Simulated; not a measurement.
# Hypothetical fluorite ZrS2, thickness series

Consider ZrS$_{2}$ in the fluorite structure (space group Fm-3m, No. 225; a hypothetical phase, not in the database extracts checked).

```
CELL_PARAMETERS angstrom
      0.00000     3.13167     3.13167
      3.13167     0.00000     3.13167
      3.13167     3.13167     0.00000
ATOMIC_POSITIONS crystal
  Zr 0.00000 0.00000 0.00000
  S  0.25000 0.25000 0.25000
  S  0.75000 0.75000 0.75000
```

Cartesian axes are those of the cell as printed.

Free-standing slabs (3 atom(s) a layer) normal to [111] with 15 Å of vacuum; in-plane cell held at bulk.

All numbers come from PBE, without spin-orbit coupling, earlier PAW set.

Notes on the quantities. excess energy per area of both faces: slab less bulk energy over the cell's area: twice a surface energy; uncertain by up to 0.2 J/m².

```json
[
 {"change": "base", "gap character": "–", "excess energy per area of both faces": "–", "band gap": "zero", "change of the spacing d12 from its bulk value of 0.904 Å": "–", "thickness between the outermost nuclei": "–"},
 {"change": "1 layer", "gap character": "indirect, K–Γ (42 % along) → Γ", "excess energy per area of both faces": "–", "band gap": "1.18 eV", "change of the spacing d12 from its bulk value of 0.904 Å": "+11.7 %", "thickness between the outermost nuclei": "2.02 Å"},
 {"change": "2 layers", "gap character": "indirect, k = (0, 1/3, 0) in the run's primitive reciprocal basis → Γ", "excess energy per area of both faces": "0.41 J/m²", "band gap": "1.08 eV", "change of the spacing d12 from its bulk value of 0.904 Å": "+16.5 %", "thickness between the outermost nuclei": "5.41 Å"},
 {"change": "3 layers", "gap character": "indirect, M → Γ", "excess energy per area of both faces": "0.4 J/m²", "band gap": "0.83 eV", "change of the spacing d12 from its bulk value of 0.904 Å": "+17.2 %", "thickness between the outermost nuclei": "9.05 Å"},
 {"change": "4 layers", "gap character": "indirect, M → Γ", "excess energy per area of both faces": "0.4 J/m²", "band gap": "0.62 eV", "change of the spacing d12 from its bulk value of 0.904 Å": "+17.0 %", "thickness between the outermost nuclei": "12.66 Å"},
 {"change": "5 layers", "gap character": "indirect, M → Γ", "excess energy per area of both faces": "0.4 J/m²", "band gap": "___", "change of the spacing d12 from its bulk value of 0.904 Å": "+17.1 %", "thickness between the outermost nuclei": "16.28 Å"},
 {"change": "6 layers", "gap character": "indirect, M → Γ", "excess energy per area of both faces": "0.4 J/m²", "band gap": "0.27 eV", "change of the spacing d12 from its bulk value of 0.904 Å": "+17.0 %", "thickness between the outermost nuclei": "19.90 Å"}
]
```

**Question.** Estimate the withheld band gap from the trend.

**Answer.** 
- 5 layers, band gap: 0.39 eV

Slab and bulk use different k-meshes, which limits the precision of the excess energy. Stability against distortions was not tested. All final runs are without spin polarisation. A zero or small gap of ZrS2 can be the functional's error rather than a property of the material. k-point labels follow each cell's own Brillouin zone.
